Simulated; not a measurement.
Spinel ZnAl2O4, treated with r²SCAN (PAW).

Run with plane-wave cutoff 600 eV, 6×6×6 k mesh, scalar-relativistic PAW data made under PBE.

Cell (relaxed at this level):

```
CELL_PARAMETERS angstrom
      0.00000     4.03918     4.03918
      4.03918     0.00000     4.03918
      4.03918     4.03918     0.00000
ATOMIC_POSITIONS crystal
  Al 0.12500 0.62500 0.12500
  Al 0.62500 0.12500 0.12500
  Al 0.12500 0.12500 0.62500
  Al 0.12500 0.12500 0.12500
  Zn 0.50000 0.50000 0.50000
  Zn 0.75000 0.75000 0.75000
  O  0.88914 0.33258 0.88914
  O  0.91742 0.36086 0.36086
  O  0.88914 0.88914 0.33258
  O  0.36086 0.91742 0.36086
  O  0.88914 0.88914 0.88914
  O  0.36086 0.36086 0.36086
  O  0.33258 0.88914 0.88914
  O  0.36086 0.36086 0.91742
```

Question: What does this level give for the Voigt–Reuss–Hill shear modulus (Hill average), elastic constant C44, elastic constant C11 and elastic constant C12?

Answer: 
- Voigt–Reuss–Hill shear modulus (Hill average) = 110 GPa
- elastic constant C44 = 149 GPa
- elastic constant C11 = 306 GPa
- elastic constant C12 = 166 GPa

Elastic constants are with the ions relaxed.

Computing time: roughly 23 core-minutes.
